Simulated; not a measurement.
Functionals compared on NH3 on the 1x1 (0001) surface of corundum (cut with top plane Al), one in a 1x1 cell, started at the site 'bridge O-O (span 2.6 Å)', in the program (plane waves, PAW). The structure was relaxed with PBE; the other rows are single points on it, each with its references at the same level. Cutoff 420 eV (500 eV for r2SCAN). HSE06 used the coarser mesh 4x4x1.

Host crystal: corundum, with a band gap (PBE, scalar-relativistic without spin-orbit coupling).

Slab: 24 atoms, 6.7 Å thick at the start under the adsorbate (thin: gaps and levels are the slab's own); k 6x6x1, smearing 0.01 eV, dipole-corrected; 9 atoms held, the rest relaxed; no symmetry held; no spin, no spin-orbit, no U, no dispersion correction. At the end it is bonded to Al. In PBE it is, or lies within 0.03 eV of, the lowest of the starts that converged. These notes are the PBE run's. Adsorption energies are against NH3(g). A negative adsorption energy means that the adsorbate is more stable on the surface than in its reference.

A dash marks a value that is undefined for that row or was read on another mesh.

```json
[
 {"functional": "PBE", "adsorption energy (eV)": "-1.00", "gap of the slab on its k-mesh (eV)": "1.71", "highest filled level below the top vacuum level (eV)": "2.66", "rough cost of the single point": "–"},
 {"functional": "RPBE", "adsorption energy (eV)": "-0.77", "gap of the slab on its k-mesh (eV)": "1.49", "highest filled level below the top vacuum level (eV)": "2.55", "rough cost of the single point": "about 40 core-seconds (a rough figure)"},
 {"functional": "r2SCAN", "adsorption energy (eV)": "-1.18", "gap of the slab on its k-mesh (eV)": "2.44", "highest filled level below the top vacuum level (eV)": "2.85", "rough cost of the single point": "very roughly 70 core-seconds"},
 {"functional": "HSE06", "adsorption energy (eV)": "-1.03", "gap of the slab on its k-mesh (eV)": "–", "highest filled level below the top vacuum level (eV)": "–", "rough cost of the single point": "very roughly 10 core-minutes"}
]
```

The program is a quantum-chemistry and plane-wave code.
